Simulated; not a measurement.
We consider NbAgN2 (model structure, started from the TaCuN2 type, R-3m, No. 166, 4 atoms in the cell), described by PBE0 form with 20 % exact exchange (PAW).

Numerical settings: plane-wave cutoff 460 eV, 10×10×10 k mesh, Fermi–Dirac smearing 0.01 eV, no spin polarisation, scalar-relativistic PAW data made under PBE.

Cell (relaxed with PBEsol):

```cif
data_Ag3N6Nb3
_chemical_formula_sum 'Nb3 Ag3 N6'
_space_group_name_H-M_alt 'R-3m :H'
_space_group_IT_number 166
_space_group_name_Hall '-R 3 2"'
_cell_length_a 3.12088
_cell_length_b 3.12088
_cell_length_c 18.68828
_cell_angle_alpha 90.000
_cell_angle_beta 90.000
_cell_angle_gamma 120.000
loop_
_atom_site_label
_atom_site_type_symbol
_atom_site_symmetry_multiplicity
_atom_site_Wyckoff_symbol
_atom_site_fract_x
_atom_site_fract_y
_atom_site_fract_z
_atom_site_occupancy
Nb1 Nb 3 b 0.00000 0.00000 0.50000 1
Ag1 Ag 3 a 0.00000 0.00000 0.00000 1
N1 N 6 c 0.00000 0.00000 0.11012 1
```
(The calculation used a cell of 4 atoms; values per cell refer to that cell.)

Question: Predict the band gap, smallest direct gap on the k points sampled and Γ–Γ gap.

Answer: 
- band gap = 1.87 eV
- smallest direct gap on the k points sampled = 1.96 eV
- Γ–Γ gap = 2.87 eV

Note: the relaxation could raise the start's symmetry but not lower it, so the cell can be a saddle point; cell and atoms aren't relaxed at this level (largest force component 0.45 eV/Å, pressure 3.0 GPa).

Spin–orbit coupling is not included.

Static lattice: no zero-point or thermal effects.

It cost around 21 core-minutes (rough) of CPU time.

A model structure was made by putting elements into a prototype or built by hand; it is no filed structure, need not be a known phase, and can be a saddle point held by its symmetry.
